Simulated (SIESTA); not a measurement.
A self-consistent single point of Cd (P-3m1, 2 atoms in the cell) with SIESTA.

Level of theory: GGA PBE, numerical atomic orbitals DZP, PseudoDojo PBE standard norm-conserving potentials (rewritten from UPF to PSML) (SIESTA).

```xyz
2
Lattice="1.4855 -2.5730 0.0000 1.4855 2.5730 0.0000 0.0000 0.0000 5.6031" Properties=species:S:1:pos:R:3 pbc="T T T"
Cd     1.4855     0.8577     1.4508
Cd     1.4855    -0.8577     4.2024
```

Reference input (self-consistent single point, DFT, GGA PBE, numerical atomic orbitals DZP, PseudoDojo PBE standard norm-conserving potentials (rewritten from UPF to PSML)): XC.functional = GGA; XC.authors = PBE; potentials = PseudoDojo PBE standard; PAO.BasisSize = DZP; PAO.EnergyShift = 0.01 Ry; MeshCutoff = 350 Ry; kgrid.MonkhorstPack = 11 11 5; OccupationFunction = MP; OccupationMPOrder = 0; ElectronicTemperature = 1160.45 K; MaxSCFIterations = 150; SCF.Mixer.Method = Broyden. This run's input differs from it in these lines:

```diff
@@ -27,9 +27,9 @@
 %block kgrid.MonkhorstPack
-   11   0   0  0.0
-    0  11   0  0.0
-    0   0   5  0.0
+   18   0   0  0.0
+    0  18   0  0.0
+    0   0   8  0.0
 %endblock kgrid.MonkhorstPack
 OccupationFunction           MP
-OccupationMPOrder            0
-ElectronicTemperature        1160.45 K
+OccupationMPOrder            1
+ElectronicTemperature        11604.52 K
```

Output, abridged:

```
        iscf     Eharris(eV)        E_KS(eV)     FreeEng(eV)     dDmax    Ef(eV) dHmax(eV)
   scf:    1    -9525.265938    -9535.597527    -9535.560413  0.509297 -0.770880  9.425098
   scf:    2    -9540.724271    -9538.475846    -9538.444200  0.259120 -1.152764  4.129931
   scf:    3    -9539.448666    -9539.117555    -9539.090254  0.189799 -1.436203  0.218525
   scf:    4    -9539.117840    -9539.118641    -9539.091466  0.017200 -1.487064  0.101860
   scf:    5    -9539.116120    -9539.118443    -9539.090531  0.012755 -1.511712  0.211781
   scf:    6    -9539.120640    -9539.119907    -9539.092184  0.009526 -1.528810  0.016576
   scf:    7    -9539.119882    -9539.119897    -9539.092195  0.000757 -1.529705  0.000431
   scf:    8    -9539.119895    -9539.119896    -9539.092195  0.000025 -1.529724  0.000114
   scf:    9    -9539.119896    -9539.119896    -9539.092195  0.000006 -1.529725  0.000095
SCF Convergence by DM+H criterion
max |DM_out - DM_in|         :     0.0000062319
max |H_out - H_in|      (eV) :     0.0000952515
SCF cycle converged after 9 iterations

Using DM_out to compute the final energy and forces

siesta: E_KS(eV) =            -9539.1199

siesta: E_KS - E_eggbox =     -9539.1199

siesta: Atomic forces (eV/Ang):
     1    0.000000    0.000022   -0.088589
     2   -0.000000   -0.000020    0.089847
   Tot    0.000000    0.000001    0.001258
   Max    0.089847
   Res    0.051511    sqrt( Sum f_i^2 / 3N )
   Max    0.089847    constrained

Stress tensor Voigt[x,y,z,yz,xz,xy] (kbar):       29.76       29.50       72.53        0.00       -0.00        0.00
(Free)E + p*V (eV/cell)    -9540.2667
Target enthalpy (eV/cell)    -9539.0922

siesta: Program's energy decomposition (eV):
siesta: FreeEng =     -9539.092195

   [... lines left out ...]
siesta:     0.018576    0.000000    0.000000
siesta:     0.000000    0.018415    0.000000
siesta:    -0.000000    0.000000    0.045269

siesta: Cell volume =         42.833630 Ang**3

siesta: Pressure (static):
siesta:                Solid            Molecule  Units
siesta:          -0.00029864         -0.00031945  Ry/Bohr**3
siesta:          -0.02742015         -0.02933083  eV/Ang**3
siesta:         -43.93192447        -46.99317435  kBar
```

The run converged in 9 iterations. Against the reference run the free energy goes down by 5.2 meV/atom, the pressure stays near -4.39 GPa while the zz stress (positive for compression) goes from -8.53 to -7.25 GPa and the largest force hardly changes (0.089 to 0.090 eV/Å).

The starting cell has typed, rounded lattice constants, without a prior relaxation at this level. Its lattice was rescaled by up to half a per cent. One atom was moved a little off its site on purpose. Values carry the incompleteness of an atom-centred basis. With a pressure of about -4 GPa the cell is away from its equilibrium volume at this level.

Cost on one core of a shared machine: roughly 50 s.
